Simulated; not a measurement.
# Hypothetical Fmmm Ga: response to strain

Start from Ga (space group Fmmm, No. 69; a = 2.8251 Å, b = 4.9929 Å, c = 10.3211 Å; a hypothetical phase, not in the database extracts checked; relaxed with 0.1 eV smearing). Axes: x, y, z lie along a, b, c of the conventional cell.

Strains are applied to the cell and any free atomic positions relax; under biaxial strain the out-of-plane vector relaxes too; under stress the whole cell relaxes.

The values are results of plane-wave PAW DFT at the PBE-D3(BJ) level (unnamed code 420 eV), spin-orbit coupling left out, not measurements.

Notes on the quantities. pressure: mean of the normal stresses, compression positive; energy relative to the base: free energy F.

```tsv
change	pressure	shortest interatomic distance	energy relative to the base	space group
base	0.0 GPa	2.671 Å	0 meV/atom	Fmmm (No. 69)
biaxial strain +0.27 %, plane normal [001], relaxed out of plane	-0.2 GPa	2.668 Å	+0.1 meV/atom	Fmmm (No. 69)
biaxial strain +2.91 %, plane normal [001], relaxed out of plane	-1.7 GPa	2.645 Å	+9.0 meV/atom	Fmmm (No. 69)
biaxial strain +4.39 %, plane normal [001], relaxed out of plane	-2.3 GPa	2.632 Å	+19 meV/atom	Fmmm (No. 69)
isotropic strain −3.83 %	8.7 GPa	2.567 Å	+48 meV/atom	Fmmm (No. 69)
uniaxial strain ε_xx = −4.30 %	2.7 GPa	2.652 Å	+9.0 meV/atom	Fmmm (No. 69)
uniaxial strain ε_xx = −2.79 %	1.7 GPa	2.658 Å	+3.4 meV/atom	Fmmm (No. 69)
uniaxial stress, 3 GPa tension along x	–	2.654 Å	+8.5 meV/atom	Fmmm (No. 69)
tensor shear ε_xz = +0.95 %	0.0 GPa	2.671 Å	+0.2 meV/atom	C2/m (No. 12)
```

Beyond what the load breaks, stability against distortions was not tested. The base started in Cmce and relaxed to Fmmm at this level. Under uniaxial stress, 3 GPa tension along x the cell changed shape so far that its short and long in-plane axes swapped: it is the same kind of structure turned by 90° about z, with its longer in-plane axis now along the pull. This row is therefore not the elastic response of the base in its first orientation.
